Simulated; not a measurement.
Given:

End structure of a Cu slab with (111) faces (7 atoms a cell, 7 planes), at the in-plane lattice given:

```yaml
crystal:
  lattice:
    - [2.55266, 0.00000, 0.00000]
    - [1.27633, 2.21066, 0.00000]
    - [0.00000, 0.00000, 30.00000]
  atoms:
    - { symbol: Cu, position: [0.66667, 0.66667, 0.26539] }
    - { symbol: Cu, position: [0.00000, 0.00000, 0.33492] }
    - { symbol: Cu, position: [0.33333, 0.33333, 0.40492] }
    - { symbol: Cu, position: [0.66667, 0.66667, 0.47509] }
    - { symbol: Cu, position: [0.00000, 0.00000, 0.54526] }
    - { symbol: Cu, position: [0.33333, 0.33333, 0.61526] }
    - { symbol: Cu, position: [0.66667, 0.66667, 0.68479] }
```

Model: 7-atom slab, 15x15x1 mesh, Fermi-Dirac 0.1 eV, dipole correction, all atoms relaxed; start symmetry kept, larger cells not searched; no spin, no spin-orbit, no U.

### Question
Estimate the work function of the top face that PBE returns for this input.

### Answer
4.81 eV
